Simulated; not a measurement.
## Worked example: self-consistent single point of Cd2SeS (P3m1, 4 atoms in the cell) in the unnamed code

Level of theory: HSE06, default PAW files made with PBE (plane waves; the unnamed code).

This input was run:

Unnamed-code input:
```yaml
crystal:
  lattice:
    - [4.273583, 0.000000, 0.000000]
    - [-2.136792, 3.701032, 0.000000]
    - [0.000000, 0.000000, 6.968626]
  atoms:
    - { symbol: Cd, position: [0.000000, 0.000000, 0.490230] }
    - { symbol: Cd, position: [0.333333, 0.666667, 0.009640] }
    - { symbol: Se, position: [0.333333, 0.666667, 0.625750] }
    - { symbol: S, position: [0.000000, 0.000000, 0.122380] }
basis:
  ecutwfc: 420.0
kpoints:
  mp_grid: { grid: [5, 5, 3] }
hamiltonian:
  xc: hse06
  pseudopotentials: { kind: paw }
scf:
  occupations: { method: gaussian, width: 0.05 }
output:
  forces: true
  eigenvalues: true
  stress: true
```

Log, with long lists cut:

```
WARN the atoms were moved onto the symmetric positions of the space group found under crystal.symmetry.tolerance 1.0e-5 (fractional …
WARN output.stress: scf.convergence.dr2_threshold = 1e-7 eV (the SCF's general default) is looser than the 4e-10 eV advised for a printed stress (1e-10 eV for …
WARN output.stress: scf.exx.energy_threshold = 1e-6 eV is looser than the 4e-8 eV advised for a stress under a hybrid functional (1e-8 eV for each atom of the …
WARN dft: RAYON_NUM_THREADS=1 ignored (pool sized by the plan → 1); use --threads N
Pseudopotentials: kind: paw
Pseudopotential: Cd, paw, valence charge 20
Pseudopotential: Se, paw, valence charge 16
Pseudopotential: S, paw, valence charge 6
Crystal: 4 atoms, lattice volume = 110.220 Å³
Basis set: ecut = 420 eV, 2177 PW (Γ), exchange–correlation on 60×60×96 points (8 copies of the dense FFT grid, shifted against one another)
Bands: 38, of which v1, the nominal top of the filled ones, is band 31 counted from 1 (30 counted from 0)
Symmetry: 6 space group operations
Space group: P3m1 (ITA 156), of the structure as read, at distance tolerance 4.8e-5 Å
k-points: 12 of 75 (time reversal used)
PAW frozen core: Cd, regenerated for the run's functional, and the local potential with it
PAW frozen core: Se, regenerated for the run's functional, and the local potential with it
PAW frozen core: S, regenerated for the run's functional, and the local potential with it
Initial density: superposition of atomic densities (neutral atoms: chi_scale 0, normalization atom), corrected by the library's trained network
Initial wavefunctions: pseudopotential atomic-orbital guess
Eigensolver: davidson
Functional: x = pbe(κ = 0.804, μ = 0.2195149727645171), c = pbe(β = 0.06672455060314922), warm-up for x = pbe(κ = 0.804, μ = 0.2195149727645171) + 0.25 (exact − pbe) at short range (hse, ω = 0.20786987370883472 Å⁻¹), c = pbe(β = [...]
   [... inner SCF lines left out ...]
SCF 1 stopped early in 3 iterations: F = -22882.576198 eV  dr2 = 3.80e-5
Functional: x = pbe(κ = 0.804, μ = 0.2195149727645171) + 0.25 (exact − pbe) at short range (hse, ω = 0.20786987370883472 Å⁻¹), c = pbe(β = 0.06672455060314922); HSE06 as pw.x's `hse` composes it (authors' and Libxc's form: `xc: wpbeh`)
Exchange kernel: α = 0.2500, screened, ω = 0.2079 Å⁻¹, Wigner–Seitz truncation, v(0) = 1045.8928 eV·Å³, q-mesh 5×5×3, nearest image of the exchange supercell L = 20.91 Å, pair-density grid 20×20×32, without the augmentation charges, whose exchange [...]
SCF 2 stopped early in 7 iterations: F = -22892.295357 eV  dr2 = 1.10e-6
hybrid outer 1: dexx = +1.858e-2 eV, tail = 8.72e-5 eV
Exchange kernel: α = 0.2500, screened, ω = 0.2079 Å⁻¹, Wigner–Seitz truncation, v(0) = 1045.8928 eV·Å³, q-mesh 5×5×3, nearest image of the exchange supercell L = 20.91 Å, pair-density grid 20×20×32, without the augmentation charges, whose exchange [...]
SCF 3 converged in 6 iterations: F = -22892.295612 eV  dr2 = 4.17e-10
hybrid outer 2: dexx = +6.465e-7 eV, tail = 5.07e-8 eV, Δε = 2.25e-3 eV (about 7.62e-5 eV left of the loop's levels), ΔF = 6.41e-3 eV/Å (tail 1.05e-3)
Exchange kernel: α = 0.2500, screened, ω = 0.2079 Å⁻¹, Wigner–Seitz truncation, v(0) = 1045.8928 eV·Å³, q-mesh 5×5×3, nearest image of the exchange supercell L = 20.91 Å, pair-density grid 20×20×32, without the augmentation charges, whose exchange [...]
SCF 4 converged in 2 iterations: F = -22892.295612 eV  dr2 = 9.12e-11
hybrid outer 3: dexx = +6.969e-10 eV, tail = 2.26e-10 eV, Δε = 1.53e-4 eV (about 1.64e-5 eV left of the loop's levels), ΔF = 4.20e-5 eV/Å (tail 7.17e-5)
hybrid SCF converged: 3 outer / 15 inner (+3 warm-up), last move |dexx| = 6.97e-10 eV, tail = 2.26e-10 eV
Stability not checked (fock_operator)
Free energy (F): -22892.295612 eV
Frozen-core exchange: fock
Harris-Foulkes:  -22892.295612 eV  (|F-HF|=2.91e-11)
Internal energy: -22892.295612 eV  (E = F + TS)
E sigma→0 (E₀):  -22892.295612 eV
Fermi energy:    6.997027 eV
--- Per-component energies (eV) ---
  E_band       = -1594.285705
  E_kinetic    = 1235.060618
  E_local      = -10760.140730  (includes V_loc(G=0)·N_el)
  E_nonlocal   = -499.096963
  E_hartree    = 5052.366528
  E_xc         = -442.981815
  E_vxc        = -498.755325  (∫ρ·V_xc dr)
  E_exx        = -256.142214  (= α·E_x^exact, valence–valence)
  E_paw        = -10543.557022  (= ΣΔE_a)
  E_vpaw       = -663.801727  (= ΣTr[D̂ρ^β])
  E_aug_tail   = -0.000587  (compensation charges beyond the density's cutoff)
  E_ewald      = -6675.435089
  E_core_change = -2.368339  (= ΣΔE_core)
  E_smearing   = -0.000000  (= −TS)
  E_closure    = -0.000000  (closes the sum)
  Σ components = -22892.295612   (vs F -22892.295612, Δ=0.00e0)
--- Forces (eV/Å), atoms counted from 1 ---
  atom   1  Cd     0.00000000     0.00000000    -0.03039050
  atom   2  Cd    -0.00000000     0.00000000     0.02361289
  atom   3  Se    -0.00000000    -0.00000000     0.01568050
  atom   4  S      0.00000000    -0.00000000    -0.00889916
  max |Σ_I F_I| component: 3.74e-6 eV/Å
--- Stress (GPa, compression-positive) ---
       -0.616810       0.000000       0.000000
        0.000000      -0.616810      -0.000000
        0.000000      -0.000000      -0.687130
  P = ⅓ Tr σ = -0.6403 GPa (-6.403 kbar)
  The stress holds the Pulay correction. Without it, at fixed plane waves, as pw.x and ABINIT print it: P = -0.7416 GPa
--- Band table (eV; the first three rows and the last of 12) ---
  k-point 0: bands = ["-100.4966", "-100.3953", "-60.2383", "-60.2240", "-60.2240", "-60.1296", "-60.1296", "-60.1157", "-43.8992", "-43.8951", "-43.8951", "-43.8871", "-43.8871", "-7.3351", "-6.9380", "-2.8887", "-2.8887", "-2.8694", "-2.7612", [...]
  k-point 1: bands = ["-100.4965", "-100.3952", "-60.2383", "-60.2240", "-60.2240", "-60.1296", "-60.1296", "-60.1157", "-43.8992", "-43.8951", "-43.8951", "-43.8871", "-43.8871", "-7.2366", "-7.0297", "-2.8839", "-2.8839", "-2.7800", "-2.7734", [...]
  k-point 2: bands = ["-100.4966", "-100.3953", "-60.2383", "-60.2240", "-60.2240", "-60.1296", "-60.1296", "-60.1157", "-43.8992", "-43.8951", "-43.8951", "-43.8871", "-43.8871", "-7.2148", "-6.8854", "-2.8435", "-2.8421", "-2.7852", "-2.7120", [...]
  k-point 11: bands = ["-100.4966", "-100.3953", "-60.2383", "-60.2241", "-60.2239", "-60.1296", "-60.1294", "-60.1157", "-43.8992", "-43.8951", "-43.8950", "-43.8871", "-43.8871", "-6.9145", "-6.8086", "-2.7648", "-2.7558", "-2.6930", "-2.6467", [...]
```

The run converged, with 18 iterations in all over 4 SCF loops.

The starting cell comes from a database of computed structures (which also holds hypothetical and non-ambient phases and stackings), without a prior relaxation at this level. Its lattice was rescaled by a random factor within 2.5 % of one. The unnamed code's pressure includes its estimate of the finite-basis (Pulay) stress.

Cost on one core of a shared machine: roughly 2 min.
